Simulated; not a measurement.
The parent structure is SrTe in the rock salt structure (space group Fm-3m, No. 225; a = 6.719 Å). Axes: x, y, z lie along the cube axes.

Method: PBE, PAW, cutoff 420 eV, no spin-orbit coupling.

Base values:

The band gap is 1.78 eV.

Perturbation: tensor shear ε_xy = +1.43 % (engineering shear γ = 0.0286), atoms relaxed at fixed cell.

### Question
What happens to the band gap?

### Answer
The band gap decreases by 0.07 eV, from 1.78 eV to 1.71 eV.

### Question
Estimate the effect on the energy relative to the base.

### Answer
The energy grows by 1.4 meV/atom.

Spin-orbit coupling, missing from the scalar runs, can matter with Te. The cells carry an imposed strain or load. No phonon test of stability was made.
